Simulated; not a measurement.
SiF4 (I-43m, No. 217, 5 atoms in the cell) was calculated with PBE-D3(BJ) (PAW).

Input:

Input:
```yaml
crystal:
  lattice:
    - [-2.7992578688, 2.7992578688, 2.7992578688]
    - [2.7992578688, -2.7992578688, 2.7992578688]
    - [2.7992578688, 2.7992578688, -2.7992578688]
  atoms:
    - { symbol: Si, position: [0.0, 0.0, 0.0] }
    - { symbol: F, position: [0.6705674445, 0.6705674445, 0.6705674445] }
    - { symbol: F, position: [0.0, 0.0, 0.3294325555] }
    - { symbol: F, position: [0.0, 0.3294325555, 0.0] }
    - { symbol: F, position: [0.3294325555, 0.0, 0.0] }
basis:
  ecutwfc: 520
  ecutrho_ratio: 4
  xc_grid: 2
kpoints:
  mp_grid: { grid: [10, 10, 10] }
hamiltonian:
  xc: pbe
  dispersion: d3bj
  pseudopotentials: { kind: paw }
scf:
  occupations: { method: fermi_dirac, width: 0.01 }
output:
  forces: true
  stress: true
  eigenvalues: true
relax:
  f_tol: 0.004
  escape_saddle: false
  max_steps: 80
```

Output (set-up and result lines):

```
WARN output.stress: scf.convergence.dr2_threshold = 1.6e-8 eV (the default of a walk held to its f_tol) is looser than the 5e-10 eV advised for a printed …
Relaxation: its limit of steps is 80 (relax.max_steps)
Crystal: 5 atoms, lattice volume = 87.738 Å³
Basis set: ecut = 520 eV, 2347 PW (Γ), exchange–correlation on 80×80×80 points (8 copies of the dense FFT grid, shifted against one another)
Bands: 21, of which v1, the nominal top of the filled ones, is band 16 counted from 1 (15 counted from 0)
Symmetry: 24 space group operations
Space group: I-43m (ITA 217), of the structure as read, at distance tolerance 4.4e-5 Å
k-points: 47 of 1000 (time reversal used)
Functional: x = pbe(κ = 0.804, μ = 0.2195149727645171), c = pbe(β = 0.06672455060314922)
SCF iter   1: F=—  HF=-3874.185955 eV  |F-HF|=—  |Δ(HF+E_count)|=         —  Δρ=1.06e-3  dr2=5.74e-4
SCF iter   2: F=—  HF=-3874.187735 eV  |F-HF|=—  |Δ(HF+E_count)|=   1.78e-3  Δρ=5.48e-4  dr2=9.69e-5
  ...
SCF 1 converged in 6 iterations: F = -3874.187892 eV  dr2 = 4.71e-9
Crystal: 5 atoms, lattice volume = 87.738 Å³
Initial density: handed on by an earlier stage of this run
SCF 2 converged in 4 iterations: F = -3874.208628 eV  dr2 = 1.39e-6
Crystal: 5 atoms, lattice volume = 87.738 Å³
SCF 3 converged in 5 iterations: F = -3874.219548 eV  dr2 = 9.13e-8
Crystal: 5 atoms, lattice volume = 87.738 Å³
SCF 4 converged in 3 iterations: F = -3874.219548 eV  dr2 = 7.56e-9
relax step   4: F+E_penalty+E_count = -3874.21954822 eV  Δ(F+E_penalty+E_count) = -1.307e-8 eV  max|allowed force component| = 1.170e-2 eV/Å  Δτ_max = 0.0000 Å  (3 SCF iters, accepted)
Crystal: 5 atoms, lattice volume = 87.738 Å³
SCF iter   3: F=—  HF=-3874.219568 eV  |F-HF|=—  |Δ(HF+E_count)|=   5.01e-7  Δρ=2.16e-5  dr2=1.74e-7
SCF iter   4: F=-3874.219568 eV  HF=-3874.219568 eV  |F-HF|=2.89e-10  |Δ(HF+E_count)|=   4.30e-8  Δρ=4.93e-6  dr2=6.71e-9
SCF 5 converged in 4 iterations: F = -3874.219568 eV  dr2 = 6.71e-9
relax step   5: F+E_penalty+E_count = -3874.21956817 eV  Δ(F+E_penalty+E_count) = -1.995e-5 eV  max|allowed force component| = 2.391e-3 eV/Å  Δτ_max = 0.0006 Å  (4 SCF iters, accepted)
SCF converged after 4 iterations
Free energy (F): -3874.219568 eV
Internal energy: -3874.219568 eV  (E = F + TS)
E sigma→0 (E₀):  -3874.219568 eV
Fermi energy:    0.061072 eV
--- Forces (eV/Å), atoms counted from 1 ---
  atom   1  Si    -0.00000000    -0.00000000     0.00000000
  atom   2  F      0.00239132     0.00239132     0.00239132
  atom   3  F     -0.00239132    -0.00239132     0.00239132
  atom   4  F     -0.00239132     0.00239132    -0.00239132
  atom   5  F      0.00239132    -0.00239132    -0.00239132
--- Stress (GPa, compression-positive) ---
       -0.215118      -0.000000       0.000000
        0.000000      -0.215118       0.000000
        0.000000       0.000000      -0.215118
  P = ⅓ Tr σ = -0.2151 GPa (-2.151 kbar)
```

The cell is one volume of an energy–volume scan, off the minimum.

Note: the relaxation could not lower the start's symmetry, so the cell can be a saddle point above a distorted one.
